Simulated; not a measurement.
Consider Mo in the bcc (W type) structure (space group Im-3m, No. 229; a = 3.1300 Å; relaxed with 0.1 eV smearing). Axes: x, y, z lie along the cube axes.

Computed with PBEsol (PAW; 420 eV plane waves; no SOC).

Strains are applied to the cell and any free atomic positions relax.

One change was made to it. Results:

| quantity | base | after |
|---|---|---|
| energy relative to the base (free energy F) | 0 meV/atom | +8.1 meV/atom |
| shortest interatomic distance | 2.711 Å | 2.675 Å |

Question: Name the change that was made.
A) tensor shear ε_xy = +1.71 %
B) tensor shear ε_xy = +2.00 %
C) tensor shear ε_xy = +1.14 %

Answer: B, tensor shear ε_xy = +2.00 %. For comparison, the energy relative to the base in the other runs: tensor shear ε_xy = +1.71 % gives +5.9 meV/atom; tensor shear ε_xy = +1.14 % gives +2.6 meV/atom.

Whether these cells are dynamically stable was not tested. All final runs are without spin polarisation.
